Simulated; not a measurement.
# Be2C, response to strain

Consider Be$_{2}$C (space group Fm-3m, No. 225).

```xyz
3
Lattice="0.0000 2.1642 2.1642 2.1642 0.0000 2.1642 2.1642 2.1642 0.0000" Properties=species:S:1:pos:R:3 pbc="T T T"
Be     1.0821     1.0821     1.0821
Be     3.2464     3.2464     3.2464
C      0.0000     0.0000     0.0000
```

Cartesian axes are those of the cell as printed.

Strains are applied to the cell and any free atomic positions relax; under biaxial strain the out-of-plane vector relaxes too.

Computed with PBE (PAW; 420 eV plane waves; no spin-orbit coupling).

Candidates:
(a) biaxial strain +2.50 %, plane normal [001], relaxed out of plane
(b) biaxial strain −2.50 %, plane normal [001], relaxed out of plane
(c) biaxial strain −0.50 %, plane normal [001], relaxed out of plane
(d) biaxial strain −1.50 %, plane normal [001], relaxed out of plane

Q: Order them by out-of-plane strain, lowest first.

A: (a) biaxial strain +2.50 %, plane normal [001], relaxed out of plane (-0.12 %), (c) biaxial strain −0.50 %, plane normal [001], relaxed out of plane (+0.03 %), (d) biaxial strain −1.50 %, plane normal [001], relaxed out of plane (+0.10 %), (b) biaxial strain −2.50 %, plane normal [001], relaxed out of plane (+0.18 %)

Whether these cells are dynamically stable was not tested.
